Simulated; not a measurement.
Coverage and cell size: Cl on the 1x1 (0001) surface of hcp Ru, one adsorbate a cell, in each cell the lowest of the starts that converged. Energies against ½ Cl2(g), without dispersion, zero-point or thermal terms; small cells hold the layer to their symmetry. A negative adsorption energy means that the adsorbate is more stable on the surface than in its reference.

Calculation: PBE (plane waves to 420 eV, PAW).

```tsv
area an adsorbate, end state	atoms	E_ads (eV)	height (Å)	Δ work function (eV)	rough cost
6 Å², bonded to Ru	5	…	2.26	0.20	very roughly 50 core-seconds
13 Å², bonded to 3 Ru	9	-1.58	1.96	-0.02	very roughly 2.9 core-minutes
26 Å², bonded to 3 Ru	17	-2.32	1.96	…	around 80 core-seconds (rough)
```

Task: Fill in the missing entries.

Result: 
- 6 Å², bonded to Ru, E_ads (eV): -0.62
- 26 Å², bonded to 3 Ru, Δ work function (eV): -0.18
